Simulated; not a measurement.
For BeTe (model structure, started from the MnP type, Pnma, No. 62, 8 atoms in the cell; it relaxes away from that type's sixfold coordination to a network with four Te around each Be), PBEsol (plane waves, PAW) gives:

```
Property                              Value
---------------------------  --------------
equilibrium volume per atom   22.76 Å³/atom
formation enthalpy           -0.221 eV/atom
```

What does PBE-D3(BJ) (plane waves, PAW) give for the same quantities?


- equilibrium volume per atom: 22.15 Å³/atom (shrinks by 2.7 %)
- formation enthalpy: -0.160 eV/atom (moves by +0.061 eV/atom)

Changes are worked out from the printed values.

Unless a cell is named, each level is at its own relaxed cell (PBEsol 22.76, PBE-D3(BJ) 22.15 Å³/atom).

Levels without +SOC leave out spin–orbit coupling, which shifts energies and cells of such heavy elements.

The program's density-functional and Hartree–Fock values are scalar-relativistic unless marked +SOC, with PAW data made under PBE.

A model structure was made by putting elements into a prototype or built by hand; it is no filed structure, need not be a known phase, and can be a saddle point held by its symmetry.
